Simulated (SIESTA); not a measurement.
**Several settings converged on the (100) slab of FeS2 (cut from a parent of space group no. 58; 6 atoms in the cell)**

```xyz
6
Lattice="5.3803 0.0000 0.0000 0.0000 3.3676 0.0000 0.0000 0.0000 17.9747" Properties=species:S:1:pos:R:3 pbc="T T T"
Fe     2.6902     1.6838     7.8843
Fe     0.0000     0.0000    10.0904
S      4.7249     1.6838     7.0000
S      0.6554     1.6838     8.7685
S      3.3456     0.0000     9.2062
S      2.0347     0.0000    10.9747
```

Base method: GGA PBE, numerical atomic orbitals DZP, PseudoDojo PBE standard norm-conserving potentials (rewritten from UPF to PSML) (SIESTA 5.4.2).

Base settings: XC.functional = GGA; XC.authors = PBE; potentials = PseudoDojo PBE standard; PAO.BasisSize = DZP; PAO.EnergyShift = 0.01 Ry; MeshCutoff = 300 Ry; kgrid.MonkhorstPack = 2 5 1; OccupationFunction = FD; ElectronicTemperature = 50 meV; MaxSCFIterations = 150.

Core times come from one kind of shared machine, to one figure; runs under 30 s give none.

**The vacuum**

The mesh stays at the base's, so the ladder's end is converged at best in this setting alone.

Only quantities that move along the ladder and can be compared are tabulated; forces are left out, as grid noise moves with the cell.

| vacuum between outermost atoms (Å) | free energy less the last step's (meV/atom) |
|---|---|
| 3.0 | -83.95 |
| 4.0 | -12.33 |
| 5.0 | -0.56 |
| 6.0 | -0.12 |
| 7.0 | 0.00 |
| 8.0 | 0.00 |
| 10.0 | 0.03 |
| 14.0 | 0.02 |
| 20.0 | -0.01 |
| 30.0 | 0.00 |

Smallest vacuum between outermost atoms (Å) that holds the free energy within 5 meV/atom of the last step, with all finer ones: 5.0; the step before is off by 12 meV/atom.

**The k-point mesh**

Only quantities that move along the ladder and can be compared are tabulated. The core times here scatter with the load on the shared machines by as much as they differ between meshes, so they don't show what a finer mesh costs.

| kgrid.MonkhorstPack | free energy less the last step's (meV/atom) | largest difference of a force vector from the last step's (eV/Å) | core time / last (rough) |
|---|---|---|---|
| 2 3 1 | 2.64 | 0.401 | 0.7 |
| 2 5 1 | 7.13 | 0.216 | 0.5 |
| 3 5 1 | -0.47 | 0.180 | 0.7 |
| 4 6 1 | -1.21 | 0.114 | 0.6 |
| 7 11 1 | 0.36 | 0.011 | 1 |
| 10 16 1 | 0.06 | 0.004 | 0.9 |
| 14 21 1 | 0.00 | 0.001 | 2 |
| 16 25 1 | 0.00 | 0.000 | 1 |

Coarsest kgrid.MonkhorstPack that holds the forces within 0.005 eV/Å of the last step, with all finer ones: 10 16 1; the step before is off by 0.011 eV/Å.

Coarsest kgrid.MonkhorstPack that holds the free energy within 1 meV/atom of the last step, with all finer ones: 7 11 1; the step before is off by 1.2 meV/atom.

**The cutoff of the real-space grid**

The mesh stays at the base's, so the ladder's end is converged at best in this setting alone.

Only quantities that move along the ladder and can be compared are tabulated.

| MeshCutoff | free energy less the last step's (meV/atom) | largest difference of a force vector from the last step's (eV/Å) | core time / last (rough) |
|---|---|---|---|
| 150 Ry (153 Ry used) | -3.09 | 0.011 | – |
| 180 Ry (192 Ry used) | -1.62 | 0.005 | – |
| 210 Ry (219 Ry used) | -1.40 | 0.006 | – |
| 255 Ry (277 Ry used) | -0.72 | 0.002 | 0.4 |
| 300 Ry (315 Ry used) | -0.46 | 0.002 | 0.5 |
| 360 Ry (390 Ry used) | -0.30 | 0.003 | 0.6 |
| 450 Ry (493 Ry used) | -0.09 | 0.002 | 0.8 |
| 600 Ry (609 Ry used) | 0.00 | 0.000 | 1 |

Coarsest MeshCutoff that holds the free energy within 1 meV/atom of the last step, with all finer ones: 255 Ry (277 Ry used), at about 0.4 of the last step's time; the step before is off by 1.4 meV/atom.

On the base run: the starting cell comes from a database of computed structures (which also holds hypothetical and non-ambient phases and stackings), without a prior relaxation at this level. The slab is cut from that crystal, and its faces are unrelaxed. Its lattice was rescaled by up to half a per cent. Spin polarisation is off, so a magnetic state, if there is one, cannot be reached. Values carry the incompleteness of an atom-centred basis. In the base run, forces exceed 1 eV/Å. Without a gap this mesh is coarse (it stands for a supercell whose shortest in-plane vector is 11 Å).

Left out of this page: 3 runs of the series failed or unconverged.
